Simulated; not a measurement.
Worked example: relaxation of the atoms of ZnGeN2 (Pna2₁ crystal, lowered to P1 by random displacements of the atoms; 16 atoms in the cell).

Method: PBEsol, default PAW files made with PBE (plane waves).

The change in words: atoms moved at random; relax: default → atoms; relax.f_tol: default → 0.005 eV/Å. Reference geometry:
```yaml
crystal:
  lattice:
    - [5.45280, 0.00000, 0.00000]
    - [0.00000, 6.43529, 0.00000]
    - [0.00000, 0.00000, 5.19332]
  atoms:
    - { symbol: Zn, position: [0.58333, 0.87544, 0.99931] }
    - { symbol: Zn, position: [0.41667, 0.12456, 0.49931] }
    - { symbol: Zn, position: [0.91667, 0.37544, 0.49931] }
    - { symbol: Zn, position: [0.08333, 0.62456, 0.99931] }
    - { symbol: Ge, position: [0.07680, 0.12541, 0.00026] }
    - { symbol: Ge, position: [0.92320, 0.87459, 0.50026] }
    - { symbol: Ge, position: [0.42320, 0.62541, 0.50026] }
    - { symbol: Ge, position: [0.57680, 0.37459, 0.00026] }
    - { symbol: N, position: [0.59769, 0.85963, 0.39243] }
    - { symbol: N, position: [0.40231, 0.14037, 0.89243] }
    - { symbol: N, position: [0.90231, 0.35963, 0.89243] }
    - { symbol: N, position: [0.09769, 0.64037, 0.39243] }
    - { symbol: N, position: [0.56613, 0.39008, 0.35900] }
    - { symbol: N, position: [0.43387, 0.60992, 0.85900] }
    - { symbol: N, position: [0.93387, 0.89008, 0.85900] }
    - { symbol: N, position: [0.06613, 0.10992, 0.35900] }
```

Reference input (self-consistent single point, DFT, PBEsol, plane waves, default PAW files made with PBE): kpoints.mp_grid.grid = 4 3 4; hamiltonian.xc = pbesol; hamiltonian.pseudopotentials = {kind: paw} (the program's default PAW files); scf.occupations.method = fixed. This run's input differs from it in these lines:

Input:
```diff
@@ -6,18 +6,18 @@
   atoms:
-    - { symbol: Zn, position_ang: [3.180782, 5.633710, 5.189737] }
-    - { symbol: Zn, position_ang: [2.272018, 0.801580, 2.593077] }
-    - { symbol: Zn, position_ang: [4.998418, 2.416065, 2.593077] }
-    - { symbol: Zn, position_ang: [0.454382, 4.019225, 5.189737] }
-    - { symbol: Ge, position_ang: [0.418775, 0.807050, 0.001350] }
-    - { symbol: Ge, position_ang: [5.034025, 5.628240, 2.598010] }
-    - { symbol: Ge, position_ang: [2.307625, 4.024695, 2.598010] }
-    - { symbol: Ge, position_ang: [3.145175, 2.410595, 0.001350] }
-    - { symbol: N, position_ang: [3.259084, 5.531968, 2.038015] }
-    - { symbol: N, position_ang: [2.193716, 0.903322, 4.634675] }
-    - { symbol: N, position_ang: [4.920116, 2.314323, 4.634675] }
-    - { symbol: N, position_ang: [0.532684, 4.120967, 2.038015] }
-    - { symbol: N, position_ang: [3.086994, 2.510278, 1.864402] }
-    - { symbol: N, position_ang: [2.365806, 3.925012, 4.461062] }
-    - { symbol: N, position_ang: [5.092206, 5.727923, 4.461062] }
-    - { symbol: N, position_ang: [0.360594, 0.707367, 1.864402] }
+    - { symbol: Zn, position_ang: [3.284652, 5.536126, 5.181495] }
+    - { symbol: Zn, position_ang: [2.269592, 0.762485, 2.568133] }
+    - { symbol: Zn, position_ang: [5.107463, 2.395015, 2.542416] }
+    - { symbol: Zn, position_ang: [0.434708, 3.985819, 5.213356] }
+    - { symbol: Ge, position_ang: [0.384979, 0.741230, 0.064340] }
+    - { symbol: Ge, position_ang: [4.933852, 5.651266, 2.572589] }
+    - { symbol: Ge, position_ang: [2.327091, 4.024154, 2.625467] }
+    - { symbol: Ge, position_ang: [3.156271, 2.420789, 0.033435] }
+    - { symbol: N, position_ang: [3.189201, 5.566320, 2.058803] }
+    - { symbol: N, position_ang: [2.217937, 0.950209, 4.725324] }
+    - { symbol: N, position_ang: [4.871319, 2.372067, 4.658330] }
+    - { symbol: N, position_ang: [0.521806, 4.117923, 2.009950] }
+    - { symbol: N, position_ang: [3.168208, 2.522447, 1.832354] }
+    - { symbol: N, position_ang: [2.270339, 3.938854, 4.508898] }
+    - { symbol: N, position_ang: [5.120337, 5.732820, 4.378597] }
+    - { symbol: N, position_ang: [0.364656, 0.764808, 1.787162] }
 kpoints:
@@ -29,2 +29,4 @@
   occupations: { method: fixed }
+relax:
+  f_tol: 0.005
 output:
```

Output, abridged:

```
   [... SCF lines of the steps left out ...]
relax step   1: F+E_penalty+E_count = -33169.11364623 eV  Δ(F+E_penalty+E_count) = +0.000e0 eV  max|allowed force component| = 3.936e0 eV/Å  Δτ_max = 0.0000 Å  (8 SCF iters, dr2 threshold 6.25e-7 eV, accepted)
relax step   2: F+E_penalty+E_count = -33169.91727353 eV  Δ(F+E_penalty+E_count) = -8.036e-1 eV  max|allowed force component| = 2.062e0 eV/Å  Δτ_max = 0.0857 Å  (6 SCF iters, dr2 threshold 1.00e-4 eV, accepted)
relax step   3: F+E_penalty+E_count = -33170.22772570 eV  Δ(F+E_penalty+E_count) = -3.105e-1 eV  max|allowed force component| = 7.494e-2 eV/Å  Δτ_max = 0.0732 Å  (6 SCF iters, dr2 threshold 1.00e-4 eV, accepted)
relax step   4: F+E_penalty+E_count = -33170.22845676 eV  Δ(F+E_penalty+E_count) = -7.311e-4 eV  max|allowed force component| = 3.362e-3 eV/Å  Δτ_max = 0.0065 Å  (5 SCF iters, dr2 threshold 3.51e-7 eV, accepted)
relax step   5: F+E_penalty+E_count = -33170.22845704 eV  Δ(F+E_penalty+E_count) = -2.737e-7 eV  max|allowed force component| = 3.358e-3 eV/Å  Δτ_max = 0.0000 Å  (3 SCF iters, accepted)
Stability not checked: this state was not tested for a lower state beside it, because too few of the mixer's solves of this state at the end of the SCF gave a …
Free energy (F): -33170.228457 eV
Internal energy: -33170.228457 eV  (E = F + TS)
E sigma→0 (E₀):  -33170.228457 eV
Fermi energy:    9.624741 eV
--- Forces (eV/Å), atoms counted from 1 ---
  atom   1  Zn     0.00273541     0.00076174     0.00056323
  atom   2  Zn    -0.00335492    -0.00057237     0.00066574
  atom   3  Zn    -0.00314902     0.00079718     0.00062990
  atom   4  Zn     0.00270698    -0.00084648     0.00041053
  atom   5  Ge    -0.00045863    -0.00098873    -0.00081937
  atom   6  Ge     0.00001727     0.00081359    -0.00053180
   [... lines left out ...]
    - { symbol: N, position: [0.5669258947802023, 0.3888633924612782, 0.3601310270757568] }
    - { symbol: N, position: [0.43306432896656233, 0.6111333295111361, 0.8601313018062589] }
    - { symbol: N, position: [0.9330683706869863, 0.8888721676392806, 0.860129477168509] }
    - { symbol: N, position: [0.06692749167912079, 0.11113256045778047, 0.36012803324584935] }
```

The run converged. 

Summary of the result:
- Free energy E − TS (on the zero of these files) = -33170.2285 eV
- Top of the valence band (on the code's own zero) = 9.62 eV
- Gap on the k-point mesh = 1.78 eV
- Pressure = -1.16 GPa
- Largest force (vector length) = 0.003 eV/Å
- Relaxation steps = 5

The starting cell comes from a database of computed structures (which also holds hypothetical and non-ambient phases and stackings), without a prior relaxation at this level. For this run, on top of that: atoms moved at random. The program's pressure includes its estimate of the finite-basis (Pulay) stress. Without the estimate this run gives -1.70 GPa.

Cost on one core of a shared machine: roughly 3 min.
